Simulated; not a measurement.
Results of PBE (plane waves, PAW) for fluorite PtAl₂.

A relaxed, unreconstructed slab of the (111) face has 18 atoms, two equal faces of 15.314 Å² each and an energy of -81601.8566 eV. A bulk cell of 9 atoms with the same orientation and in-plane k mesh has -40802.0191 eV. Energies are extrapolated to zero smearing.

Run with plane-wave cutoff 500 eV, 18×18×1 k mesh (along the axes of the cell as run), Fermi–Dirac smearing 0.1 eV, scalar-relativistic PAW data made under PBE.

Worked out: γ = (E_slab − N E_bulk per atom)/2A = [-81601.8566 − 18 × (-40802.0191/9)]/(2 × 15.314) = 0.0712 eV/Å². With 16.022 J/m² per eV/Å² this is 1.14 J/m², or 1.09 eV per surface cell and face.

The program is a first-principles code.
